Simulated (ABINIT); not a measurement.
ABINIT run on Y₃Si (Pm-3m, 4 atoms in the cell): self-consistent single point

Computed with LDA (PW92), norm-conserving pseudopotentials (PseudoDojo nc-sr-04 LDA standard) (plane waves; ABINIT).

The input file:

```
# Y3Si, PseudoDojo nc-sr-04 LDA standard
pp_dirpath "./"
pseudos "Y.upf, Si.upf"
acell 3*1.0
rprim
         8.6330777401    0.0000000000    0.0000000000
         0.0000000000    8.6330777401    0.0000000000
         0.0000000000    0.0000000000    8.6330777401
natom 4
ntypat 2
znucl 39 14
typat 1 1 1 2
xred
         0.0000000000    0.5000000000    0.5000000000
         0.5000000000    0.0000000000    0.5000000000
         0.5000000000    0.5000000000    0.0000000000
         0.0000000000    0.0000000000    0.0000000000
ecut 72 Ry
ixc 7
occopt 7
tsmear 0.272 eV
nband 25
kptopt 1
ngkpt 6 6 6
nshiftk 1
shiftk 0 0 0
nstep 60
tolvrs 1.0e-11
prtwf 0
prtden 0
```

The program printed (abridged):

```
 Symmetries : space group Pm -3 m (#221); Bravais cP (primitive cubic)

 -outvars: echo values of preprocessed input variables --------
            acell      1.0000000000E+00  1.0000000000E+00  1.0000000000E+00 Bohr
             ecut      3.60000000E+01 Hartree
              ixc           7
         kptrlatt        6    0    0      0    6    0      0    0    6
          kptrlen      5.17984664E+01
            natom           4
            nband          25
            ngfft          48      48      48
             nkpt          20
            nstep          60
             nsym          48
           ntypat           2
           occopt           7
            rprim      8.6330777401E+00  0.0000000000E+00  0.0000000000E+00
                       0.0000000000E+00  8.6330777401E+00  0.0000000000E+00
                       0.0000000000E+00  0.0000000000E+00  8.6330777401E+00
          spgroup         221
           tolvrs      1.00000000E-11
           tsmear      9.99581651E-03 Hartree
            typat      1  1  1  2
             xred      0.0000000000E+00  5.0000000000E-01  5.0000000000E-01
                       5.0000000000E-01  0.0000000000E+00  5.0000000000E-01
                       5.0000000000E-01  5.0000000000E-01  0.0000000000E+00
                       0.0000000000E+00  0.0000000000E+00  0.0000000000E+00
            znucl       39.00000   14.00000

== DATASET  1 ==================================================================

 Exchange-correlation functional for the present dataset will be:
  LDA: Perdew-Wang 92 LSD fit to Ceperley-Alder data - ixc=7
 Citation for XC functional:
  J.P.Perdew and Y.Wang, PRB 45, 13244 (1992)

 Real(R)+Recip(G) space primitive vectors, cartesian coordinates (Bohr,Bohr^-1):
 R(1)=  8.6330777  0.0000000  0.0000000  G(1)=  0.1158335  0.0000000  0.0000000
 R(2)=  0.0000000  8.6330777  0.0000000  G(2)=  0.0000000  0.1158335  0.0000000
 R(3)=  0.0000000  0.0000000  8.6330777  G(3)=  0.0000000  0.0000000  0.1158335
 Unit cell volume ucvol=  6.4342355E+02 bohr^3
 Angles (23,13,12)=  9.00000000E+01  9.00000000E+01  9.00000000E+01 degrees

 getcut: wavevector=  0.0000  0.0000  0.0000  ngfft=  48  48  48
         ecut(hartree)=     36.000   => boxcut(ratio)=   2.05854

12 -1012 2 -1 1724                            pspcod,pspxc,lmax,lloc,mmax
     nproj     2     2     2

12 -1012 2 -1 1510                            pspcod,pspxc,lmax,lloc,mmax
     nproj     2     2     2

   2.29941780E+03                                ecore*ucvol(ha*bohr**3)

_setup2: Arith. and geom. avg. npw (full set) are    6637.569    6637.556

--- !BeginCycle
solver: {iscf: 7, nstep: 60, nline: 4, wfoptalg: 0, }
tolerances: {tolvrs: 1.00E-11, }
...

     iter   Etot(hartree)      deltaE(h)  residm     vres2
 ETOT  1  -126.81615417102    -1.268E+02 6.547E-02 3.021E+01
 ETOT  2  -126.88758138914    -7.143E-02 8.653E-03 1.660E+01
 ETOT  3  -126.88941462862    -1.833E-03 3.857E-03 8.317E-02
 ETOT  4  -126.88943511950    -2.049E-05 2.001E-03 3.952E-03
 ETOT  5  -126.88943612293    -1.003E-06 2.397E-03 1.430E-04
 ETOT  6  -126.88943618677    -6.385E-08 1.099E-03 5.176E-06
 ETOT  7  -126.88943619081    -4.041E-09 9.708E-04 3.957E-07
 ETOT  8  -126.88943619119    -3.736E-10 3.770E-04 2.067E-08
 ETOT  9  -126.88943619121    -2.467E-11 5.423E-04 8.696E-11
 ETOT 10  -126.88943619122    -2.743E-12 3.189E-04 1.311E-11
 ETOT 11  -126.88943619122    -1.648E-12 4.338E-04 9.642E-13

 At SCF step   11       vres2   =  9.64E-13 < tolvrs=  1.00E-11 =>converged.

 Cartesian components of stress tensor (hartree/bohr^3)
  sigma(1 1)=  4.95657881E-05  sigma(3 2)=  0.00000000E+00
  sigma(2 2)=  4.95657881E-05  sigma(3 1)=  0.00000000E+00
  sigma(3 3)=  4.95657881E-05  sigma(2 1)=  0.00000000E+00

 ----iterations are completed or convergence reached----

 reduced coordinates (array xred) for    4 atoms
       0.000000000000      0.500000000000      0.500000000000
       0.500000000000      0.000000000000      0.500000000000
       0.500000000000      0.500000000000      0.000000000000
       0.000000000000      0.000000000000      0.000000000000
 cartesian forces (eV/Angstrom) at end:
    1     -0.00000000000000    -0.00000000000000    -0.00000000000000
    2     -0.00000000000000    -0.00000000000000    -0.00000000000000
    3     -0.00000000000000    -0.00000000000000    -0.00000000000000
    4     -0.00000000000000    -0.00000000000000    -0.00000000000000
 frms,max,avg= 0.0000000E+00 0.0000000E+00   0.000E+00  0.000E+00  0.000E+00 e/A
 length scales=  1.000000000000  1.000000000000  1.000000000000 bohr
              =  0.529177208590  0.529177208590  0.529177208590 angstroms
 Fermi (or HOMO) energy (hartree) =   0.32538   Average Vxc (hartree)=  -0.39430
 Eigenvalues (hartree) for nkpt=  20  k points:
 kpt#   1, nband= 25, wtk=  0.00463, kpt=  0.0000  0.0000  0.0000 (reduced coord)
  -1.22882   -1.22021   -1.22021   -0.51206   -0.51206   -0.51206   -0.48906   -0.48906
  -0.48906   -0.47626   -0.47626   -0.47626    0.02394    0.20297    0.27156    0.27156
   0.29171    0.29171    0.29171    0.31365    0.31365    0.31365    0.41930    0.44132
   0.44132
      occupation numbers for kpt#   1
   2.00000    2.00000    2.00000    2.00000    2.00000    2.00000    2.00000    2.00000
   2.00000    2.00000    2.00000    2.00000    2.00000    2.00000    2.00000    2.00000
   2.00000    2.00000    2.00000    1.90287    1.90287    1.90287    0.00000    0.00000
   0.00000
 prteigrs : prtvol=0 or 1, do not print more k-points.

--- !EnergyTerms
comment             : Components of total free energy in Hartree
kinetic             :  3.65047192535961E+01
hartree             :  1.89971483811549E+01
xc                  : -2.54518663682197E+01
Ewald energy        : -9.56803651424654E+01
psp_core            :  3.57372337956849E+00
local_psp           : -7.80998814029792E+01
non_local_psp       :  1.32728639007892E+01
internal            : -1.26883657998556E+02
'-kT*entropy'       : -5.77819266113991E-03
total_energy        : -1.26889436191217E+02
total_energy_eV     : -3.45283715597817E+03
band_energy         : -1.32133105223003E+01
...

-Cartesian components of stress tensor (GPa)         [Pressure= -1.4583E+00 GPa]
- sigma(1 1)=  1.45827559E+00  sigma(3 2)=  0.00000000E+00
- sigma(2 2)=  1.45827559E+00  sigma(3 1)=  0.00000000E+00
- sigma(3 3)=  1.45827559E+00  sigma(2 1)=  0.00000000E+00

 Calculation completed.
```

The run converged in 11 iterations.

The starting cell comes from a database of computed structures (which also holds hypothetical and non-ambient phases and stackings), without a prior relaxation at this level. Its lattice was rescaled by a random factor within 2.5 % of one.

Cost on one core of a shared machine: roughly 70 s.
